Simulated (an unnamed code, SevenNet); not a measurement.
MoGe2 (I4/mmm, No. 139, 3 atoms in the cell; start mp-10201): properties by level of theory

| level (code) | lattice parameter a (Å) | c axis length (Å) |
|---|---|---|
| SevenNet-0 | 3.341 | ___ |
| SevenNet-l3i5 | 3.342 | 8.285 |
| LDA (unnamed code) | ___ | ___ |
| PBE (unnamed code) | ___ | 8.289 |
| PBE-D4 (unnamed code) | ___ | 8.205 |

**Question.** Some entries are withheld; supply them.

**Answer.** 
- SevenNet-0, c axis length (Å): 8.302
- LDA (unnamed code), lattice parameter a (Å): 3.276
- LDA (unnamed code), c axis length (Å): 8.131
- PBE (unnamed code), lattice parameter a (Å): 3.336
- PBE-D4 (unnamed code), lattice parameter a (Å): 3.303

Caveats: the relaxation could not lower the start's symmetry, so the cell can be a saddle point above a distorted one (SevenNet-0, SevenNet-l3i5, LDA, PBE, PBE-D4). The unnamed code's density-functional and Hartree–Fock values are scalar-relativistic unless marked +SOC, with PAW data made under PBE.

A start named mp-… is a Materials Project structure, which need not be a measured phase.
